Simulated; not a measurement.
System: antifluorite Rb2S. Method: PBE0-D3(BJ) (plane waves, PAW).

Excerpt of the program's output:

```
WARN output.stress: scf.exx.energy_threshold = 1e-6 eV is looser than the 3e-8 eV advised for a stress under a hybrid functional (1e-8 eV for each atom of the …
Crystal: 3 atoms, lattice volume = 105.565 Å³
Basis set: ecut = 460 eV, 2421 PW (Γ), exchange–correlation on 80×80×80 points (8 copies of the dense FFT grid, shifted against one another)
Bands: 16, of which v1, the nominal top of the filled ones, is band 12 counted from 1 (11 counted from 0)
Symmetry: 48 space group operations
Space group: Fm-3m (ITA 225), of the structure as read, at distance tolerance 4.7e-5 Å
k-points: 16 of 216
Functional: x = pbe(κ = 0.804, μ = 0.2195149727645171), c = pbe(β = 0.06672455060314922), warm-up for x = 0.75 pbe(κ = 0.804, μ = 0.2195149727645171) + 0.25 exact, c = pbe(β = 0.06672455060314922)
SCF iter   1: F=—  HF=-7440.483392 eV  |F-HF|=—  |Δ(HF+E_count)|=         —  Δρ=9.19e-4  dr2=1.07e-3
SCF iter   2: F=-7440.484150 eV  HF=-7440.484133 eV  |F-HF|=1.73e-5  |Δ(HF+E_count)|=   7.42e-4  Δρ=3.62e-4  dr2=1.04e-4
Crystal: 3 atoms, lattice volume = 105.565 Å³
Initial density: handed on by an earlier stage of this run
Functional: x = 0.75 pbe(κ = 0.804, μ = 0.2195149727645171) + 0.25 exact, c = pbe(β = 0.06672455060314922)
  ...
Crystal: 3 atoms, lattice volume = 105.565 Å³
SCF iter   3: F=—  HF=-7446.008103 eV  |F-HF|=—  |Δ(HF+E_count)|=  3.51e-10  Δρ=3.20e-6  dr2=4.18e-9
SCF iter   4: F=-7446.008103 eV  HF=-7446.008103 eV  |F-HF|=1.26e-10  |Δ(HF+E_count)|=   1.22e-8  Δρ=3.38e-7  dr2=1.76e-10
SCF 3 converged in 4 iterations: F = -7446.008103 eV  dr2 = 1.76e-10
Free energy (F): -7446.008103 eV
Internal energy: -7446.008103 eV  (E = F + TS)
E sigma→0 (E₀):  -7446.008103 eV
Fermi energy:    4.845336 eV
--- Forces (eV/Å), atoms counted from 1 ---
  atom   1  Rb     0.00000000     0.00000000     0.00000000
  atom   2  Rb    -0.00000000     0.00000000     0.00000000
  atom   3  S     -0.00000000    -0.00000000    -0.00000000
--- Stress (GPa, compression-positive) ---
        1.153841      -0.000000       0.000000
        0.000000       1.153841       0.000000
       -0.000000      -0.000000       1.153841
  P = ⅓ Tr σ = 1.1538 GPa (11.538 kbar)
```

Question: Write an input file that could have produced this run (the log leaves some choices open).

Answer: Several could match; the one computed here: 
Input:
```yaml
crystal:
  lattice:
    - [0.0, 3.7511456669, 3.7511456669]
    - [3.7511456669, 0.0, 3.7511456669]
    - [3.7511456669, 3.7511456669, 0.0]
  atoms:
    - { symbol: Rb, position: [0.25, 0.25, 0.25] }
    - { symbol: Rb, position: [0.75, 0.75, 0.75] }
    - { symbol: S, position: [0.0, 0.0, 0.0] }
basis:
  ecutwfc: 460
  ecutrho_ratio: 4
  xc_grid: 2
kpoints:
  mp_grid: { grid: [6, 6, 6] }
hamiltonian:
  xc: pbe0
  dispersion: d3bj
  pseudopotentials: { kind: paw }
scf:
  occupations: { method: fermi_dirac, width: 0.01 }
  convergence: { dr2_threshold: 0.0000000003 }
output:
  forces: true
  stress: true
  eigenvalues: true
```

The cell is one volume of an energy–volume scan, off the minimum.

The PAW data were made under PBE.

Note: the volume lies 6 % below that of the published cell.

The result took about 60 core-seconds (a rough figure).
